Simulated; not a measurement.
The parent structure is Sr in the fcc (Cu type) structure (space group Fm-3m, No. 225; a = 6.029 Å). Axes: x, y, z lie along the cube axes.

(Cell as relaxed with PBE.)

Levels (PAW): PBE (420 eV, no spin-orbit coupling); PBEsol (420 eV, spin-orbit coupling left out).

Each level relaxes its own structure.

```csv
base,PBE,PBEsol
volume per atom,54.78 Å³,51.93 Å³
lattice parameter a,6.029 Å,5.923 Å
band gap,zero,zero
```

Modification: uniaxial stress, 0.5 GPa tension along x, with the cell and atoms free to relax against it.

```json
[
 {"quantity": "energy relative to the base (free energy F)", "PBE": "+4.0 meV/atom", "PBEsol": "?"},
 {"quantity": "shortest interatomic distance", "PBE": "4.182 Å", "PBEsol": "?"},
 {"quantity": "band gap", "PBE": "zero", "PBEsol": "?"}
]
```

Q: Predict the PBEsol column.

A: 
- energy relative to the base (free energy F), PBEsol: +3.7 meV/atom
- shortest interatomic distance, PBEsol: 4.112 Å
- band gap, PBEsol: zero

PBE's energy relative to the base lies 0.3 meV/atom above PBEsol's; PBE's shortest interatomic distance lies 0.070 Å above PBEsol's (1.7 %); the two agree on the band gap. Neither level is exact; PBEsol is the comparison here, not a measurement.

Load acts through the strain it causes; cell and atoms are relaxed under it. Stability under load was not tested beyond the relaxation.
